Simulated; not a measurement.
**TaRu: isotropic strain +0.88 %**

The reference is TaRu in the CsCl type structure (space group Pm-3m, No. 221; a = 3.1408 Å; relaxed with 0.1 eV smearing).

Modification: every lattice vector is stretched by 0.88 %, atoms relaxed at fixed cell.

Method: PBEsol/PAW, no spin-orbit coupling. Settings: 18×18×18 k-points, 0.1 eV Fermi–Dirac smearing.

| quantity | base | changed | shift |
|---|---|---|---|
| volume per atom | 15.49 Å³ | 15.90 Å³ | +0.41 Å³ |
| space group | Pm-3m (No. 221) | Pm-3m (No. 221) | – |
| energy relative to the base (free energy F) | 0 meV/atom | +8.9 meV/atom | +8.9 meV/atom |
| pressure | 0.0 GPa | -6.7 GPa | -6.7 GPa |
| band gap | zero | zero | – |

No phonon test of stability was made. The final runs are not spin-polarised. An odd electron count without spin: TaRu.
